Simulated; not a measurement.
## Cu on the 1x1 (111) surface of fcc Al, one in a 1x1 cell, started at the site 'bridge Al-Al (span 2.9 Å)'

The numbers are results of PBE (plane waves to 420 eV, PAW), not measurements.

Set-up: 5 atoms, 7.0 Å thick at the start under the adsorbate (thin: gaps and levels are the slab's own); mesh 12x12x1; 0.1 eV smearing; dipole correction on; 2 atoms held, the rest relaxed; held to the start's symmetry, so lower structures may exist; no spin, no spin-orbit, no U, no dispersion correction. At the end it is bonded to 3 Al. In PBE it is, or lies within 0.03 eV of, the lowest of the starts that converged.

| Property | Value |
|---|---|
| adsorption energy against an atom of fcc Cu | 13 kJ/mol |
| work function of the top face | 4.48 eV |
| change of the work function | 0.45 eV |
| change of the step from the bottom to the top vacuum level, against the clean slab | 0.48 eV |
| energy released by relaxation | 0.15 eV |
| height of the binding atom over the mean of the host atoms within 0.3 Å of the top one | 1.932 Å |
| distance from the binding atom to the nearest atom of each of the top three host layers, from the top down | Al at 2.54 Å, Al at 4.55 Å, Al at 6.52 Å |
| largest move of a host atom | 0.05 Å |
| note | in the relaxation the adsorbate left its starting site by 0.8 Å |
| cost | very roughly 2.2 core-minutes |

A negative adsorption energy means that the adsorbate is more stable on the surface than in its reference.
